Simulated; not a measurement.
The parent structure is Ti3Al (space group P6_3/mmc, No. 194).

```
CELL_PARAMETERS angstrom
      5.75564     0.00000     0.00000
     -2.87782     4.98453     0.00000
      0.00000     0.00000     4.65498
ATOMIC_POSITIONS crystal
  Ti 0.83025 0.66049 0.25000
  Ti 0.16975 0.83025 0.75000
  Ti 0.33951 0.16975 0.25000
  Ti 0.16975 0.33951 0.75000
  Ti 0.83025 0.16975 0.25000
  Ti 0.66049 0.83025 0.75000
  Al 0.33333 0.66667 0.25000
  Al 0.66667 0.33333 0.75000
```

Cartesian axes are those of the cell as printed.

Method: PBE, scalar-relativistic without spin-orbit coupling.

Strains are applied to the cell and any free atomic positions relax; under biaxial strain the out-of-plane vector relaxes too.

One change was made to it. Results:

| quantity | base | after |
|---|---|---|
| pressure (mean of the normal stresses, compression positive) | 0.0 GPa | 1.3 GPa |
| energy relative to the base (free energy F) | 0 meV/atom | +1.3 meV/atom |

Problem. Which change produced these results?
(A) isotropic strain +5.44 %
(B) uniaxial strain ε_yy = −1.15 %
(C) strain tensor (xx, yy, zz, yz, xz, xy) = (+0.03, +0.55, −0.98, −0.90, −0.57, −0.58) %
(D) biaxial strain −1.35 %, plane normal [001], relaxed out of plane

Solution. B, uniaxial strain ε_yy = −1.15 %. For comparison, the energy relative to the base in the other runs: biaxial strain −1.35 %, plane normal [001], relaxed out of plane gives +4.7 meV/atom; isotropic strain +5.44 % gives +137 meV/atom; strain tensor (xx, yy, zz, yz, xz, xy) = (+0.03, +0.55, −0.98, −0.90, −0.57, −0.58) % gives +2.9 meV/atom.

No phonon test of stability was made. All final runs are without spin polarisation.
